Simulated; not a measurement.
Results of r²SCAN (plane waves, PAW) for antifluorite Be₂C.

Numerical settings: plane-wave cutoff 500 eV, 12×12×12 k mesh, gaussian smearing 0.02 eV, scalar-relativistic PAW data made under PBE.

Cell (relaxed at this level):

```cif
data_CBe2
_chemical_formula_sum 'Be2 C1'
_space_group_name_H-M_alt 'P 1'
_space_group_IT_number 1
_cell_length_a 3.05526
_cell_length_b 3.05526
_cell_length_c 3.05526
_cell_angle_alpha 60.000
_cell_angle_beta 60.000
_cell_angle_gamma 60.000
loop_
_space_group_symop_operation_xyz
  'x, y, z'
loop_
_atom_site_label
_atom_site_type_symbol
_atom_site_fract_x
_atom_site_fract_y
_atom_site_fract_z
_atom_site_occupancy
Be1 Be 0.25000 0.25000 0.25000 1
Be2 Be 0.75000 0.75000 0.75000 1
C1 C 0.00000 0.00000 0.00000 1
```

Problem. Estimate the band gap that the calculation returns.

Solution. 
* **band gap**: 1.53 eV (on the SCF k mesh)

The computed numbers hold no vibrational or temperature effects.

It cost about 10 core-seconds (a rough figure) of CPU time.

The program is a quantum-chemistry and plane-wave code.
